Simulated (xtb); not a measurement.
xtb 6.7.1, GFN2-xTB: Cd(Cl)(acac)(tmeda) (CC1=CC(C)=[O]->[Cd]2([Cl])([O]1)<-[N](C)(C)CC[N]->2(C)C), 40 atoms. The geometry is a generated start, not checked to be a minimum at this level.

```json
{
 "method": "GFN2-xTB",
 "--acc": "1 (default)",
 "--etemp (K)": "300 (default)",
 "detailed input (--input)": "none: ANC optimiser, Lindh (1995) Hessian, microcycle=20, maxdispl=1.0, hlow=0.01 (default)",
 "basis_functions": "97",
 "valence_electrons": "98"
}
```

Charge 0 and multiplicity 1 are set for this test and not shown to be the ground state.

The structure is relaxed from this start with --opt LEVEL for the levels crude, sloppy, loose, lax, normal, tight, vtight, extreme, once each. Up to the end of the extreme run atoms move by at most 1.4 Å along an axis.

What is the loosest level that ends within 5 meV of the extreme run, and how many cycles does it take?

normal: 44 cycles against 68, ending 1.1 meV above.

| level | cycles | energy above the extreme run (meV) | gradient norm (eV/Å) |
|---|---|---|---|
| crude | 1 | 45 | 0.11 |
| sloppy | 1 | 45 | 0.11 |
| loose | 1 | 45 | 0.11 |
| lax | 1 | 45 | 0.11 |
| normal | 44 | 1.1 | 0.015 |
| tight | 54 | 0.12 | 0.020 |
| vtight | 65 | under 0.01 | 0.0021 |
| extreme | 68 | — | 0.0025 |
